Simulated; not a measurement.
## Cd: tensor shear ε_xz = +1.71 %

The reference is Cd in the hcp (Mg type) structure (space group P6_3/mmc, No. 194; a = 3.029 Å, c = 5.759 Å; relaxed with 0.1 eV smearing). Axes: x lies along a and z along c of the hexagonal cell.

Modification: a pure shear with ε_xz = ε_zx = 0.0171, atoms relaxed at fixed cell.

Method: plane-wave PAW DFT at the PBE level (unnamed code 420 eV), no spin-orbit coupling. Settings: 22×22×10 k-points, 0.1 eV Fermi–Dirac smearing.

| quantity | base | changed | shift |
|---|---|---|---|
| volume per atom | 22.89 Å³ | 22.88 Å³ | -0.01 Å³ |
| space group | P6_3/mmc (No. 194) | C2/c (No. 15) | – |
| shortest interatomic distance | 3.029 Å | 3.030 Å | +0.0001 Å |
| energy relative to the base (free energy F) | 0 meV/atom | +0.8 meV/atom | +0.8 meV/atom |
| pressure (mean of the normal stresses, compression positive) | 0.0 GPa | 0.1 GPa | +0.1 GPa |
| band gap | zero | zero | – |
| stress (xx, yy, zz, yz, xz, xy; compression positive) | – | (0.2, 0.0, 0.0, 0.0, -0.3, 0.0) GPa | – |

Final structure:

```yaml
crystal:
  lattice:
    - [3.02943, 0.00000, 0.05180]
    - [-1.51472, 2.62357, -0.02590]
    - [0.09848, 0.00000, 5.75892]
  atoms:
    - { symbol: Cd, position: [0.66667, 0.33333, 0.75000] }
    - { symbol: Cd, position: [0.33333, 0.66667, 0.25000] }
```

Cost of the whole job for the changed cell (relaxation, final SCF and bands): roughly 110 core-seconds.

The cells carry an imposed strain or load. Stability against distortions was not tested.
